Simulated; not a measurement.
## Pulling apart zinc-blende GaSb on a (110) plane

A periodic column of 12 atoms of zinc-blende GaSb on a (110) plane, 13.2 Å high with a cross-section of 27.29 Å², is opened rigidly by δ between two planes (GaSb and GaSb) that lie 2.20 Å apart in the crystal; no atom relaxes. E is the energy per area over the closed crystal. It reaches 1.57 J/m² at δ = 3.5 Å and 1.588 J/m² at 7 Å, which is taken as W, the work of separation into unrelaxed faces. Rose's binding relation, made for metals, has E = W·[1 - (1 + t)·exp(-t)] with t = δ/λ, so each row gives a t, and t should be a line through zero in δ. At large t a small error in W moves t much: 1 % in W is about 0.05 at t = 3. The numbers are results of PBE (plane waves to 420 eV, PAW), not measurements. All rows share a 6×5×2 k mesh and Fermi-Dirac smearing of 0.05 eV (energies taken to zero smearing), without spin polarisation or spin-orbit coupling.

```csv
δ (Å),t,E (J/m²)
0.30,0.49,0.137
0.45,0.74,0.271
0.60,1.01,0.423
0.80,1.37,0.630
1.00,1.74,0.826
1.70,?,?
```

The 5 complete rows are fitted with a straight line, t against δ. With u = δ - 0.63, the rows have u = -0.33000, -0.18000, -0.03000, 0.17000, 0.37000. Means: u 0, t 1.070. About the means, the sum of products is 0.55150 and the sum of squares of u is 0.30800; the slope is their ratio. Least squares gives t = 1.070 + 1.791·u. Residuals (row less fit): 0.011, -0.008, -0.006, -0.004, 0.007; standard error 0.010 (degrees of freedom: 3). The slope gives λ = 0.56 Å, and the line's value at δ = 0 is -0.06, where the relation has zero. The relation's largest opening stress is W/(e·λ) = 1.588/(2.718 × 0.56) × 10 = 10 GPa; the steepest step between computed openings has 10 GPa.

**Question.** Predict the withheld t at δ = 1.70 from the fit, and compare with the calculation.

**Answer.** u = 1.07000, so t = 1.070 + 1.791 × 1.07000 = 2.986. The calculation gives 3.16, 0.174 above the prediction (6.5 % of the range of t once this row is included). The row lies outside the fitted rows, so this is an extrapolation.

 Openings of 0.15, 1.3, 2.2 and 2.8 Å were run too and aren't shown. Only series are tabulated where E rises all the way to W of 0.6 J/m² or more and the shown t lie near a line through zero, so the table doesn't show how often the relation holds.

In energy, the predicted t means E = 1.588 × [1 - (1 + 2.99)·exp(-2.99)] = 1.27 J/m², against 1.31 J/m² from the run.

Each row is one calculation, so residuals can be the form's limits or numerical noise.
